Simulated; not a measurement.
Input for (CaO)7/(CdO)11 rock salt (001) superlattice on CdO:

Input:
```yaml
crystal:
  lattice:
    - [3.371132409, 0.0, 0.0]
    - [0.0, 3.371132409, 0.0]
    - [0.0, 0.0, 43.269779604]
  atoms:
    - { symbol: Ca, position: [0.0, 0.0, 0.0] }
    - { symbol: O, position: [0.5, 0.5, 0.0] }
    - { symbol: Ca, position: [0.5, 0.5, 0.0562741] }
    - { symbol: O, position: [0.0, 0.0, 0.0562741] }
    - { symbol: Ca, position: [0.0, 0.0, 0.1125481] }
    - { symbol: O, position: [0.5, 0.5, 0.1125481] }
    - { symbol: Ca, position: [0.5, 0.5, 0.1688222] }
    - { symbol: O, position: [0.0, 0.0, 0.1688222] }
    - { symbol: Ca, position: [0.0, 0.0, 0.2250962] }
    - { symbol: O, position: [0.5, 0.5, 0.2250962] }
    - { symbol: Ca, position: [0.5, 0.5, 0.2813703] }
    - { symbol: O, position: [0.0, 0.0, 0.2813703] }
    - { symbol: Ca, position: [0.0, 0.0, 0.3376444] }
    - { symbol: O, position: [0.5, 0.5, 0.3376444] }
    - { symbol: Cd, position: [0.5, 0.5, 0.3933306] }
    - { symbol: O, position: [0.0, 0.0, 0.3933306] }
    - { symbol: Cd, position: [0.0, 0.0, 0.4484289] }
    - { symbol: O, position: [0.5, 0.5, 0.4484289] }
    - { symbol: Cd, position: [0.5, 0.5, 0.5035272] }
    - { symbol: O, position: [0.0, 0.0, 0.5035272] }
    - { symbol: Cd, position: [0.0, 0.0, 0.5586255] }
    - { symbol: O, position: [0.5, 0.5, 0.5586255] }
    - { symbol: Cd, position: [0.5, 0.5, 0.6137239] }
    - { symbol: O, position: [0.0, 0.0, 0.6137239] }
    - { symbol: Cd, position: [0.0, 0.0, 0.6688222] }
    - { symbol: O, position: [0.5, 0.5, 0.6688222] }
    - { symbol: Cd, position: [0.5, 0.5, 0.7239205] }
    - { symbol: O, position: [0.0, 0.0, 0.7239205] }
    - { symbol: Cd, position: [0.0, 0.0, 0.7790188] }
    - { symbol: O, position: [0.5, 0.5, 0.7790188] }
    - { symbol: Cd, position: [0.5, 0.5, 0.8341172] }
    - { symbol: O, position: [0.0, 0.0, 0.8341172] }
    - { symbol: Cd, position: [0.0, 0.0, 0.8892155] }
    - { symbol: O, position: [0.5, 0.5, 0.8892155] }
    - { symbol: Cd, position: [0.5, 0.5, 0.9443138] }
    - { symbol: O, position: [0.0, 0.0, 0.9443138] }
basis:
  ecutwfc: 420
  ecutrho_ratio: 4
  xc_grid: 2
kpoints:
  mp_grid: { grid: [9, 9, 1] }
hamiltonian:
  xc: pbe
  dispersion: none
  pseudopotentials: { kind: paw }
scf:
  n_extra_bands: 26
  occupations: { method: fermi_dirac, width: 0.01 }
output:
  forces: true
  stress: true
  eigenstates:
    kpoints:
      - [0, 0, 0]
      - [0, 0, 0.5]
      - [0.5, 0.5, 0]
      - [0.5, 0, 0]
      - [0, 0.5, 0]
    e_range: [-4.0, 6.0]
    localisation: true
relax:
  f_tol: 0.02
  max_steps: 60
  cell: { fix: [a, b, angles], stress_tol: 0.08 }
```

Level of theory: PBE (plane waves to 420 eV, PAW). Scalar-relativistic, without spin–orbit coupling. Its k-point mesh 9×9×1, Fermi–Dirac width 0.01 eV.

Q: What does the end of the output print (band table and long remarks left out, numbers rounded to eight decimals)?

A: 
```
SCF converged after 6 iterations
Free energy (F): -113749.962967 eV
Harris-Foulkes:  -113749.962967 eV  (|F-HF|=4.80e-10)
Internal energy: -113749.962061 eV  (E = F + TS)
E sigma→0 (E₀):  -113749.962514 eV
Entropy (-TS):   -0.000906 eV (-0.025 meV/atom)
Fermi energy:    10.374784 eV
--- Per-component energies (eV) ---
  E_band       = -4958.020409
  E_kinetic    = 10659.809608
  E_local      = -156546.412097  (includes V_loc(G=0)·N_el)
  E_nonlocal   = 1701.356933
  E_hartree    = 75818.068812
  E_xc         = -4242.151844
  E_vxc        = -5343.679348  (∫ρ·V_xc dr)
  E_paw        = -53786.570860  (= ΣΔE_a)
  E_vpaw       = -7065.268345  (= ΣTr[D̂ρ^β])
  E_aug_tail   = 0.043022  (compensation charges beyond the density's cutoff)
  E_ewald      = 12645.894366
  E_smearing   = -0.000906  (= −TS)
  E_closure    = 0.000000  (closes the sum)
  Σ components = -113749.962967   (vs F -113749.962967, Δ=0.00e0)
--- Forces (eV/Å), atoms counted from 1 ---
  atom   1  Ca     0.00000000     0.00000000     0.00462614
  atom   2  O      0.00000000     0.00000000    -0.00454861
  atom   3  Ca     0.00000000     0.00000000     0.00050334
  atom   4  O      0.00000000     0.00000000    -0.00140873
  atom   5  Ca    0.00000000     0.00000000    -0.01075269
  atom   6  O      0.00000000     0.00000000     0.00341486
  atom   7  Ca     0.00000000     0.00000000     0.00000000
  atom   8  O      0.00000000     0.00000000     0.00000000
  atom   9  Ca    0.00000000     0.00000000     0.01075269
  atom  10  O      0.00000000     0.00000000    -0.00341486
  atom  11  Ca     0.00000000     0.00000000    -0.00050334
  atom  12  O      0.00000000     0.00000000     0.00140873
  atom  13  Ca     0.00000000     0.00000000    -0.00462614
  atom  14  O      0.00000000     0.00000000     0.00454861
  atom  15  Cd    0.00000000     0.00000000    -0.00211538
  atom  16  O      0.00000000     0.00000000     0.00695804
  atom  17  Cd     0.00000000     0.00000000     0.00112664
  atom  18  O      0.00000000     0.00000000    -0.01391747
  atom  19  Cd     0.00000000     0.00000000    -0.00169129
  atom  20  O      0.00000000     0.00000000     0.00002366
  atom  21  Cd     0.00000000     0.00000000     0.00158122
  atom  22  O      0.00000000     0.00000000    -0.00160622
  atom  23  Cd    0.00000000     0.00000000    -0.00064169
  atom  24  O      0.00000000     0.00000000    -0.00007728
  atom  25  Cd    0.00000000     0.00000000     0.00000000
  atom  26  O      0.00000000     0.00000000     0.00000000
  atom  27  Cd     0.00000000     0.00000000     0.00064169
  atom  28  O      0.00000000     0.00000000     0.00007728
  atom  29  Cd     0.00000000     0.00000000    -0.00158122
  atom  30  O      0.00000000     0.00000000     0.00160622
  atom  31  Cd     0.00000000     0.00000000     0.00169129
  atom  32  O      0.00000000     0.00000000    -0.00002366
  atom  33  Cd     0.00000000     0.00000000    -0.00112664
  atom  34  O      0.00000000     0.00000000     0.01391747
  atom  35  Cd    0.00000000     0.00000000     0.00211538
  atom  36  O      0.00000000     0.00000000    -0.00695804
  max |Σ_I F_I| component: 2.60e-18 eV/Å
--- Stress (GPa, compression-positive) ---
        1.337938       0.000000       0.000000
        0.000000       1.337938       0.000000
        0.000000       0.000000      -0.046863
  P = ⅓ Tr σ = 0.8763 GPa (8.763 kbar)
--- Relaxed structure (3 steps of the walk, 2 accepted, 1 SCFs on fresh bases) ---
  F+E_penalty+E_count = -113749.96296695 eV   max|allowed force component| = 1.392e-2 eV/Å   (the final SCF, on the basis selected at the relaxed cell)
  cell:  # Å, volume = 491.4187 Å³
    - [3.37113241, 0.0, 0.0]
    - [0.0, 3.37113241, 0.0]
    - [0.0, 0.0, 43.24142933]
  atoms:
    - { symbol: Ca, position: [0.0, 0.0, -0.00063704] }
    - { symbol: O, position: [0.50000000, 0.50000000, 0.00059786] }
    - { symbol: Ca, position: [0.50000000, 0.50000000, 0.05627814] }
    - { symbol: O, position: [0.0, 0.0, 0.05617933] }
    - { symbol: Ca, position: [0.0, 0.0, 0.11253029] }
    - { symbol: O, position: [0.50000000, 0.50000000, 0.11253944] }
    - { symbol: Ca, position: [0.50000000, 0.50000000, 0.16882219] }
    - { symbol: O, position: [0.0, 0.0, 0.16882219] }
    - { symbol: Ca, position: [0.0, 0.0, 0.22511409] }
    - { symbol: O, position: [0.50000000, 0.50000000, 0.22510494] }
    - { symbol: Ca, position: [0.50000000, 0.50000000, 0.28136624] }
    - { symbol: O, position: [0.0, 0.0, 0.28146505] }
    - { symbol: Ca, position: [0.0, 0.0, 0.33828142] }
    - { symbol: O, position: [0.50000000, 0.50000000, 0.33704652] }
    - { symbol: Cd, position: [0.50000000, 0.50000000, 0.39333425] }
    - { symbol: O, position: [0.0, 0.0, 0.39331079] }
    - { symbol: Cd, position: [0.0, 0.0, 0.44827488] }
    - { symbol: O, position: [0.50000000, 0.50000000, 0.44822789] }
    - { symbol: Cd, position: [0.50000000, 0.50000000, 0.50339993] }
    - { symbol: O, position: [0.0, 0.0, 0.50339560] }
    - { symbol: Cd, position: [0.0, 0.0, 0.55853415] }
    - { symbol: O, position: [0.50000000, 0.50000000, 0.55853695] }
    - { symbol: Cd, position: [0.50000000, 0.50000000, 0.61368074] }
    - { symbol: O, position: [0.0, 0.0, 0.61367590] }
    - { symbol: Cd, position: [0.0, 0.0, 0.66882219] }
    - { symbol: O, position: [0.50000000, 0.50000000, 0.66882219] }
    - { symbol: Cd, position: [0.50000000, 0.50000000, 0.72396364] }
    - { symbol: O, position: [0.0, 0.0, 0.72396848] }
    - { symbol: Cd, position: [0.0, 0.0, 0.77911023] }
    - { symbol: O, position: [0.50000000, 0.50000000, 0.77910743] }
    - { symbol: Cd, position: [0.50000000, 0.50000000, 0.83424445] }
    - { symbol: O, position: [0.0, 0.0, 0.83424878] }
    - { symbol: Cd, position: [0.0, 0.0, 0.88936950] }
    - { symbol: O, position: [0.50000000, 0.50000000, 0.88941649] }
    - { symbol: Cd, position: [0.50000000, 0.50000000, 0.94431012] }
    - { symbol: O, position: [0.0, 0.0, 0.94433359] }
```

Cost: very roughly 8 core-minutes.
